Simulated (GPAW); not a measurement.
GPAW run on SnS2 (P-3m1, 3 atoms in the cell): self-consistent single point.

Method: PBE, GPAW PAW datasets PBE (gpaw-data 1.0.1) (plane waves; GPAW).

```
CELL_PARAMETERS angstrom
      3.70958     0.00000     0.00000
     -1.85479     3.21259     0.00000
      0.00000     0.00000     6.28863
ATOMIC_POSITIONS crystal
  Sn 0.00000 0.00000 0.00000
  S  0.33333 0.66667 0.23465
  S  0.66667 0.33333 0.76535
```

Reference input (self-consistent single point, DFT PBE, plane waves, GPAW PAW datasets PBE (gpaw-data 1.0.1)): mode = pw; ecut = 600 eV; xc = PBE; kpts = 5 5 3; mesh shift (steps) = 0 0 0; occupations.name = fermi-dirac; occupations.width = 0 eV; nbands = -4; convergence.forces = 0.001 eV/Å; convergence.bands = -2; symmetry.symmorphic = false; symmetry.tolerance = 0.0005. This run's input differs from it in these lines:

```diff
@@ -15,3 +15,3 @@
             xc='PBE',
-            kpts=(5, 5, 3),
+            kpts={'size': (6, 6, 3), 'gamma': True},
             occupations=FermiDirac(0.0),
```

The program printed (abridged):

```
     iter     time        total  log10-change:
                         energy   eigst   dens  force
iter:   1 --:--:--   -13.826104   +0.50
iter:   2 --:--:--   -13.761431   -0.50  -1.12
iter:   3 --:--:--   -13.465050   -1.16  -1.16
iter:   4 --:--:--   -13.445557   -1.33  -1.37
iter:   5 --:--:--   -13.488956   -1.47  -1.59
iter:   6 --:--:--   -13.445120   -2.59  -1.73
iter:   7 --:--:--   -13.412509   -1.81  -1.89
iter:   8 --:--:--   -13.409806   -3.51  -2.46
iter:   9 --:--:--   -13.410006c  -4.06  -3.02
iter:  10 --:--:--   -13.409908c  -3.90  -2.87
iter:  11 --:--:--   -13.409789c  -4.39  -3.10
   [... lines left out ...]
iter:  18 --:--:--   -13.409785c  -6.90  -4.48c
iter:  19 --:--:--   -13.409785c  -7.28  -4.42c
iter:  20 --:--:--   -13.409785c  -7.96c -4.78c
iter:  21 --:--:--   -13.409785c  -7.94c -4.81c -2.34
iter:  22 --:--:--   -13.409785c  -8.42c -4.88c -2.66
iter:  23 --:--:--   -13.409785c  -8.66c -5.03c -2.98
iter:  24 --:--:--   -13.409785c  -8.39c -5.10c -2.63
iter:  25 --:--:--   -13.409785c  -8.97c -4.95c -2.78
iter:  26 --:--:--   -13.409785c  -8.99c -5.07c -2.95
iter:  27 --:--:--   -13.409785c  -8.61c -5.15c -2.49
iter:  28 --:--:--   -13.409785c  -8.75c -5.02c -2.57
iter:  29 --:--:--   -13.409785c  -9.78c -5.30c -3.78c
Converged after 29 iterations.

Dipole moment: (0.000000, -0.000000, 0.000000) |e|*Ang

Energy contributions relative to reference atoms: (reference = -189725.933102)

Kinetic:        +17.630142
Potential:      -16.741804
External:        +0.000000
XC:             -14.427255
Entropy (-ST):   +0.000000
Local:           +0.129133
SIC:             +0.000000
--------------------------
Free energy:    -13.409785
Extrapolated:   -13.409785

Showing only first 2 kpts
 Kpt  Band  Eigenvalues  Occupancy
  0    11      3.26227    2.00000
  0    12      3.37275    2.00000
  0    13      5.33654    0.00000
  0    14      7.16226    0.00000

  1    11      3.30894    2.00000
  1    12      3.30895    2.00000
  1    13      6.04881    0.00000
  1    14      7.17941    0.00000

Fermi level: 4.19867

Gap: 1.533 eV
Transition (v -> c):
   [... lines left out ...]
Direct gap: 1.837 eV
Transition at: (s=0, k=16, n=12, [0.50, 0.50, 0.33])
Energy (eV): -13.409785

Forces in eV/Ang:
  0 Sn   -0.00000    0.00000    0.00000
  1 S     0.00000    0.00000   -0.06704
  2 S    -0.00000   -0.00000    0.06704

Stress tensor:
     0.002018     0.000000     0.000000
     0.000000     0.002018    -0.000000
     0.000000    -0.000000    -0.000914
Stress (GPa, Voigt): [ 0.3234  0.3234 -0.1464 -0.      0.      0.    ]
```

The run converged in 29 iterations. GPAW prints stress with tension positive. Against the reference run the free energy drops by 4.1 meV/atom, the pressure hardly changes (-0.12 to -0.17 GPa), the largest force goes from 0.077 to 0.067 eV/Å and the gap on the mesh goes from 1.637 to 1.533 eV.

The starting cell comes from a database of computed structures (which also holds hypothetical and non-ambient phases and stackings), without a prior relaxation at this level. Its lattice was rescaled by a random factor within 2.5 % of one.

Cost on one core of a shared machine: roughly 40 s.
